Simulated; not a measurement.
# Competing hops of interstitial N in 4H silicon carbide, charge state -1

Defect: interstitial N in 4H silicon carbide, charge state -1. These are PBE, PAW (plane waves to 420 eV) values and carry that method's errors.

72-site cell at the relaxed PBE lattice, the Γ point alone, smearing 0.01 eV, spin-restricted, no finite-size correction. Static, classical nuclei. The charge state is imposed; whether it is stable for some Fermi level was not computed. Sites that were not tried may lie lower. The order of the sites in energy changes with the mesh.

Barriers: single points on a 2×2×2 k-point mesh shifted by half a step along c at the bands' geometries (they differ from the bands' own by up to 0.30 eV, and are uncertain by about as much).

```json
[
 {"Route": "N moves alone to another site", "Start site over the lowest site run (eV)": "0.01", "Hop (Å)": "1.40", "Forward barrier (eV)": "0.42", "Backward barrier (eV)": "0.42", "Neighbours at the start": "C at 1.45; Si at 1.66, Si at 1.82 Å", "Neighbours at the saddle": "C at 1.43; Si at 1.63, 2 Si at 2.07 Å", "Saddle order": "first order", "Forward, on the band's own sampling (eV)": "0.60"},
 {"Route": "a concerted move, in which N travels most", "Start site over the lowest site run (eV)": "0.01", "Hop (Å)": "2.17", "Forward barrier (eV)": "2.59", "Backward barrier (eV)": "2.60", "Neighbours at the start": "C at 1.45; Si at 1.66, Si at 1.82 Å", "Neighbours at the saddle": "C at 1.76, C at 2.10; Si at 1.63, Si at 1.94 Å", "Saddle order": "inconclusive", "Forward, on the band's own sampling (eV)": "2.89"}
]
```

Paths come from nudged elastic bands with a climbing image. Of the routes that converged and passed our checks, the lowest saddle point lies 0.43 eV above the lowest of the sites run (N moves alone to another site); other sites, such as split forms, and other routes may lie lower.  A further band (a concerted move, in which N travels most, 1.52 Å) gave 1.93 eV forward on its own sampling, 1.93 eV above the lowest site run, but a shoulder points to a second hump between its images, so it is not taken as a result. A further band (a concerted move, in which N travels most, 2.10 Å) gave 2.89 eV forward on its own sampling, 2.89 eV above the lowest site run, but its whole barrier lies in one image, so it is not taken as a result.
